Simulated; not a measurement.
The reference is HgTe in the zinc blende structure (space group F-43m, No. 216).

```xyz
2
Lattice="0.0000 3.3253 3.3253 3.3253 0.0000 3.3253 3.3253 3.3253 0.0000" Properties=species:S:1:pos:R:3 pbc="T T T"
Hg     0.0000     0.0000     0.0000
Te     1.6627     1.6627     1.6627
```

Calculations: PBE, PAW, 420 eV (no spin-orbit coupling).

For the base:

The pressure is 0.0 GPa and the band gap is zero.

The change: the cell is scaled by 0.9750 in all directions, atoms relaxed at fixed cell.

Question: What does the calculation give for the pressure, energy relative to the base and band gap after the change?

Answer: The pressure goes from zero to 3.2 GPa; the energy goes up by 25 meV/atom; the band gap remains zero.

Spin-orbit coupling, missing from the scalar runs, can matter with Hg and Te. The changed cell carries an imposed strain. Whether these cells are dynamically stable was not tested. All final runs are without spin polarisation. The zero gap is a property of the material: zinc blende HgTe is a semimetal whose filled and empty bands touch at Γ by cubic symmetry, which a uniform compression keeps.
